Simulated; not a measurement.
Mg2Sn: response to strain

Start from Mg2Sn (space group Fm-3m, No. 225; relaxed with 0.1 eV smearing).

```yaml
crystal:
  lattice:
    - [0.00000, 3.40879, 3.40879]
    - [3.40879, 0.00000, 3.40879]
    - [3.40879, 3.40879, 0.00000]
  atoms:
    - { symbol: Sn, position: [0.00000, 0.00000, 0.00000] }
    - { symbol: Mg, position: [0.25000, 0.25000, 0.25000] }
    - { symbol: Mg, position: [0.75000, 0.75000, 0.75000] }
```

Cartesian axes are those of the cell as printed.

Strains are applied to the cell and any free atomic positions relax; under biaxial strain the out-of-plane vector relaxes too.

Level of theory: PBE, scalar-relativistic without spin-orbit coupling, earlier PAW set.

Candidates:
(a) isotropic strain −2.67 %
(b) isotropic strain +0.59 %
(c) uniaxial strain ε_xx = −2.52 %
(d) biaxial strain −2.47 %, plane normal [001], relaxed out of plane

Notes on the quantities. energy relative to the base: free energy F.

Q: Order them by energy relative to the base, highest first.

A: (a) isotropic strain −2.67 % (+23 meV/atom), (d) biaxial strain −2.47 %, plane normal [001], relaxed out of plane (+8.3 meV/atom), (c) uniaxial strain ε_xx = −2.52 % (+3.8 meV/atom), (b) isotropic strain +0.59 % (+1.0 meV/atom)

Whether these cells are dynamically stable was not tested.
